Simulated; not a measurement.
The starting structures come from a database of crystals and need not be the phases stable at ambient conditions.

 Where the default PAW files enter, the runs use the earlier of the program's two default sets.

By LDA and PBEsol, the system below comes out a metal.

Data:

```
YGe2
1.0
    3.99503     0.00000     0.00000
    0.00000     3.99503     0.00000
    1.99751    -1.99751     8.32611
Y Ge
2 4
Direct
  0.50000   0.50000   0.00000
  0.75000   0.75000   0.50000
  0.17201   0.32799   0.65598
  0.92201   0.07799   0.15598
  0.07799   0.92201   0.84402
  0.32799   0.17201   0.34402
```

Space group of this cell: I4_1/amd. The cell is taken as given; by PBEsol its mean pressure is -3.4 GPa.

The current runs along the normal of the first two printed vectors, the (001) plane. G/A is the ballistic conductance per area of the perfect crystal, without scattering, averaged over 0.1 eV about the Fermi level on a 24 × 24 k-mesh across the current. The smallest differences between rows may come from this mesh and shouldn't be read as trends. All runs by the program, plane waves and PAW, without spin-orbit coupling; the base is PBEsol.

| run | mean pressure (GPa) | G/A, both spins (10¹⁵ S/m²) |
|---|---|---|
| base | -3.4 | 0.50 |
| all lengths scaled by 0.98 | 1.0 | 0.52 |
| all lengths scaled by 1.02 | -6.7 | 0.45 |
| lda in place of pbesol | -5.5 | [?] |
| lengths across the current scaled by 0.98, ions clamped | -0.6 | 0.51 |
| lengths across the current scaled by 1.02, ions clamped | -5.6 | 0.45 |
| lengths along the current scaled by 0.97, ions clamped | -1.3 | [?] |
| lengths along the current scaled by 1.03, ions clamped | -5.1 | 0.45 |

Q: Some entries are withheld; supply them.

A: 
- lda in place of pbesol, G/A, both spins (10¹⁵ S/m²): 0.48
- lengths along the current scaled by 0.97, ions clamped, G/A, both spins (10¹⁵ S/m²): 0.49
